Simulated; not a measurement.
The starting structures come from a database of crystals and need not be the phases stable at ambient conditions.

By PBEsol, the system below comes out a metal.

Without scattering a metal conducts by its projected Fermi surface.

Consider the following.

```xyz
4
Lattice="2.8306 0.0000 0.0000 0.0000 4.6619 0.0000 0.0000 0.0000 4.8758" Properties=species:S:1:pos:R:3 pbc="T T T"
Ti     0.0000     1.1655     3.4251
Ti     0.0000     3.4964     1.4506
Pd     1.4153     1.1655     0.9098
Pd     1.4153     3.4964     3.9660
```

Space group of this cell: Pmma. The cell is strained (lengths across the current scaled by 1.02, ions clamped); by PBEsol its mean pressure is -9.7 GPa.

The current flows along the normal of the first two printed cell vectors. No spin-orbit coupling; the value is a mean over 0.1 eV about the Fermi level.

Problem. Estimate the ballistic conductance per area that PBEsol returns for this system.

Solution. 0.82 × 10¹⁵ S/m² for both spins.
